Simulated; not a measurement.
Base system: Si (space group Ia-3, No. 206; a = 6.6586 Å). Axes: x, y, z lie along the cube axes.

Calculations: DFT with PBE, PAW potentials and a 420 eV plane-wave cutoff, no SOC.

The change: the cell is scaled by 1.0283 in all directions, atoms relaxed at fixed cell.

Q: Predict the stress tensor and what it implies for the stiffness.

A: Stress of the strained cell less that of the base (GPa, compression positive):
```
   -5.9     0.0     0.0
    0.0    -5.9     0.0
    0.0     0.0    -5.9
```

Then B = −ΔP/(ΔV/V₀) with ΔV/V₀ = 0.0873 gives secant stiffness values (nonlinear terms included at this strain): B ≈ 67 GPa.

As a check, the harmonic strain energy −½ V₀ Δσ:ε is 29 meV/atom; the computed energy rise is 32 meV/atom.

Whether these cells are dynamically stable was not tested. This is not the structure that Si has at room temperature and ambient pressure.
